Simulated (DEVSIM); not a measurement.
System: Schottky contact on p-type In0.49Ga0.51P, at 300 K.

Layer 1 from the left is In0.49Ga0.51P, thickness (μm) 0.310, Na (cm⁻³) 4.9e16, τn (s) 6.4e-10, τp (s) 6.4e-10.

Left contact: Schottky, work function 4.47 eV, emission velocity 3.9e6 cm/s. Right contact: ohmic. Voltage is applied to the left contact. Recombination: SRH at mid-gap, Auger. Mobility is constant in doping.

Constants are typed, rounded textbook-type inputs, not results; the design itself was drawn at random and stands for no fabricated device. Values at 300 K.

In0.49Ga0.51P: gap (eV) 1.89, affinity (eV) 4, permittivity 11.8, Nc (cm⁻³) 9e17, Nv (cm⁻³) 1.3e19, μn (cm²/Vs) 1500, μp (cm²/Vs) 80, Cn (cm⁶/s) 3e-30, Cp (cm⁶/s) 3e-30.

Simulated with DEVSIM: 1D drift-diffusion, Boltzmann statistics, complete ionisation; no tunnelling, impact ionisation, image-force lowering or self-heating. Metal contacts follow the ideal Schottky-Mott rule: no Fermi-level pinning, no interface dipoles.

What does the simulation give for the largest field in the device at zero bias, the potential step across the device at zero bias, the dark forward voltage at 100 A/cm², the dark forward voltage at 1 A/cm²?

largest field in the device at zero bias 140000 V/cm; potential step across the device at zero bias 1.276 V; dark forward voltage at 100 A/cm² 1.157 V; dark forward voltage at 1 A/cm² 1.025 V.
